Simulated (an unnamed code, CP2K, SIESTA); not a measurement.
Code comparison for CsPbI₃ (Pm-3m, 5 atoms in the cell)

Band-structure calculation.

```
CELL_PARAMETERS angstrom
      6.36864     0.00000     0.00000
      0.00000     6.36864     0.00000
      0.00000     0.00000     6.36864
ATOMIC_POSITIONS crystal
  Cs 0.50000 0.50000 0.50000
  Pb 0.00000 0.00000 0.00000
  I  0.00000 0.00000 0.50000
  I  0.50000 0.00000 0.00000
  I  0.00000 0.50000 0.00000
```

Shared settings, as the unnamed code writes them: kpoints.mp_grid.grid = 5 5 5; scf.occupations.method = fermi_dirac; scf.occupations.width = 0.02 eV. Potentials and cutoffs stand in the table.

```csv
code,model,gap along the path (eV),smallest direct gap (eV),cutoff
SIESTA,"GGA PBE, numerical atomic orbitals DZP, PseudoDojo PBE standard norm-conserving potentials (rewritten from UPF to PSML)",1.43,1.43,grid 350 Ry
unnamed code,"PBE, PAW files",1.46,1.46,420 eV
CP2K,"PBE, GPW, DZVP-MOLOPT-SR-GTH basis, GTH-PBE potentials (GTH_POTENTIALS)",1.38,1.38,grid 500 Ry
```

On the unnamed code's run: spin-orbit coupling is off.

The spread over the programs that give each value: gap along the path within 0.08 eV; smallest direct gap within 0.08 eV.

SIESTA and CP2K use small atom-centred bases, whose incompleteness enters pressures, forces and empty levels differently from a plane-wave cutoff.

The starting cell comes from a database of computed structures (which also holds hypothetical and non-ambient phases and stackings), without a prior relaxation at this level. Its lattice was rescaled by a random factor within 2.5 % of one.

Left out of this page: Elk (not drawn, or without a comparable value).

Keys are those of the unnamed code.
